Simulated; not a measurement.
Reference: Si (Fd-3m), r2SCAN with spin-orbit coupling, rigid bands (plane waves, PAW); axes and stresses refer to this cell.

```
Si
1.0
    0.00000     2.71683     2.71683
    2.71683     0.00000     2.71683
    2.71683     2.71683     0.00000
Si
2
Direct
  0.00000   0.00000   0.00000
  0.25000   0.25000   0.25000
```

hole conductivity mass: 0.35 mₑ
Seebeck coefficient, n-type 1e19 cm⁻³: -308 μV/K
band gap: 0.75 eV

Problem. Change: biaxial stress in (111) of -1.8 GPa (compression positive). What happens to hole conductivity mass, Seebeck coefficient, n-type 1e19 cm⁻³, band gap?

Solution. hole conductivity mass falls to 0.29 mₑ; Seebeck coefficient, n-type 1e19 cm⁻³ moves little, to -316 μV/K; band gap drops to 0.70 eV.

Problem. Change: biaxial stress in (111) of 1.8 GPa (compression positive). What happens to hole conductivity mass, Seebeck coefficient, n-type 1e19 cm⁻³, band gap?

Solution. hole conductivity mass shrinks to 0.33 mₑ; Seebeck coefficient, n-type 1e19 cm⁻³ moves little, to -315 μV/K; band gap falls to 0.68 eV.

Problem. Change: hydrostatic pressure of -1.8 GPa (compression positive). What happens to hole conductivity mass, Seebeck coefficient, n-type 1e19 cm⁻³, band gap?

Solution. hole conductivity mass moves little, to 0.35 mₑ; Seebeck coefficient, n-type 1e19 cm⁻³ moves little, to -308 μV/K; band gap grows to 0.78 eV.

Problem. Change: hydrostatic pressure of -3.6 GPa (compression positive). What happens to hole conductivity mass, Seebeck coefficient, n-type 1e19 cm⁻³, band gap?

Solution. hole conductivity mass moves little, to 0.35 mₑ; Seebeck coefficient, n-type 1e19 cm⁻³ moves little, to -309 μV/K; band gap goes up to 0.82 eV.

Problem. Change: hydrostatic pressure of 1.8 GPa (compression positive). What happens to hole conductivity mass, Seebeck coefficient, n-type 1e19 cm⁻³, band gap?

Solution. hole conductivity mass moves little, to 0.35 mₑ; Seebeck coefficient, n-type 1e19 cm⁻³ moves little, to -307 μV/K; band gap decreases to 0.71 eV.

Problem. Change: hydrostatic pressure of 7.2 GPa (compression positive). What happens to hole conductivity mass, Seebeck coefficient, n-type 1e19 cm⁻³, band gap?

Solution. hole conductivity mass moves little, to 0.35 mₑ; Seebeck coefficient, n-type 1e19 cm⁻³ moves little, to -306 μV/K; band gap falls to 0.62 eV.

Masses are for dilute carriers at 300 K, harmonic means over directions unless an axis is named. Seebeck coefficients are for the stated density at 300 K, with one relaxation time for all states and whether or not that doping can be reached. Stresses and pressures are the targets of the relaxation.  The structure type is held under load, also where the real crystal would transform.
